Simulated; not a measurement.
## (SrHfO3)4/(LaScO3)4 cubic perovskite (001) superlattice on KTaO3 (SrHfO3 and LaScO3 held in this type, which need not be the stable form; untilted, as the cell's symmetry holds it, where a distortion can lie lower; ending in P4mm with a mean c/a of 1.10, so no longer cubic)

A (001) superlattice of 4 unit cells of SrHfO3 and 4 of LaScO3 (both in the cubic perovskite type), in-plane lattice that of KTaO3; the cell holds Sr4O24Hf4La4Sc4 (SrHfO3 and LaScO3 held in this type, which need not be the stable form; untilted, as the cell's symmetry holds it, where a distortion can lie lower; ending in P4mm with a mean c/a of 1.10, so no longer cubic).

Calculation: PBE (plane waves to 420 eV, PAW). Spin–orbit coupling is left out. Its k-point mesh 9×9×1, Fermi–Dirac width 0.05 eV.

| Item | Result |
|---|---|
| period | 35.35 Å |
| in-plane lattice vector | 4.025 Å |
| strain of bulk SrHfO3 held on this lattice, in plane and along the normal | -3.03 %, then +1.45 % |
| strain of bulk LaScO3 held on this lattice, in plane and along the normal | -1.13 %, then +0.55 % |
| band offsets | not given, since the middle of a layer isn't like its bulk (the averaged potential bends, or planes rumple or pair) |

```yaml
crystal:
  lattice:
    - [4.02460, 0.00000, 0.00000]
    - [0.00000, 4.02460, 0.00000]
    - [0.00000, 0.00000, 35.34530]
  atoms:
    - { symbol: Sr, position: [0.00000, 0.00000, 0.01668] }
    - { symbol: O, position: [0.50000, 0.50000, 0.00561] }
    - { symbol: Hf, position: [0.50000, 0.50000, 0.07171] }
    - { symbol: O, position: [0.50000, 0.00000, 0.06375] }
    - { symbol: O, position: [0.00000, 0.50000, 0.06375] }
    - { symbol: Sr, position: [0.00000, 0.00000, 0.13811] }
    - { symbol: O, position: [0.50000, 0.50000, 0.12837] }
    - { symbol: Hf, position: [0.50000, 0.50000, 0.19422] }
    - { symbol: O, position: [0.50000, 0.00000, 0.18596] }
    - { symbol: O, position: [0.00000, 0.50000, 0.18596] }
    - { symbol: Sr, position: [0.00000, 0.00000, 0.26044] }
    - { symbol: O, position: [0.50000, 0.50000, 0.25083] }
    - { symbol: Hf, position: [0.50000, 0.50000, 0.31664] }
    - { symbol: O, position: [0.50000, 0.00000, 0.30833] }
    - { symbol: O, position: [0.00000, 0.50000, 0.30833] }
    - { symbol: Sr, position: [0.00000, 0.00000, 0.38298] }
    - { symbol: O, position: [0.50000, 0.50000, 0.37325] }
    - { symbol: Hf, position: [0.50000, 0.50000, 0.43904] }
    - { symbol: O, position: [0.50000, 0.00000, 0.43080] }
    - { symbol: O, position: [0.00000, 0.50000, 0.43080] }
    - { symbol: La, position: [0.00000, 0.00000, 0.51291] }
    - { symbol: O, position: [0.50000, 0.50000, 0.49572] }
    - { symbol: Sc, position: [0.50000, 0.50000, 0.56634] }
    - { symbol: O, position: [0.50000, 0.00000, 0.55242] }
    - { symbol: O, position: [0.00000, 0.50000, 0.55242] }
    - { symbol: La, position: [0.00000, 0.00000, 0.64107] }
    - { symbol: O, position: [0.50000, 0.50000, 0.62219] }
    - { symbol: Sc, position: [0.50000, 0.50000, 0.69415] }
    - { symbol: O, position: [0.50000, 0.00000, 0.68042] }
    - { symbol: O, position: [0.00000, 0.50000, 0.68042] }
    - { symbol: La, position: [0.00000, 0.00000, 0.76880] }
    - { symbol: O, position: [0.50000, 0.50000, 0.74998] }
    - { symbol: Sc, position: [0.50000, 0.50000, 0.82191] }
    - { symbol: O, position: [0.50000, 0.00000, 0.80815] }
    - { symbol: O, position: [0.00000, 0.50000, 0.80815] }
    - { symbol: La, position: [0.00000, 0.00000, 0.89660] }
    - { symbol: O, position: [0.50000, 0.50000, 0.87774] }
    - { symbol: Sc, position: [0.50000, 0.50000, 0.94998] }
    - { symbol: O, position: [0.50000, 0.00000, 0.93611] }
    - { symbol: O, position: [0.00000, 0.50000, 0.93611] }
```
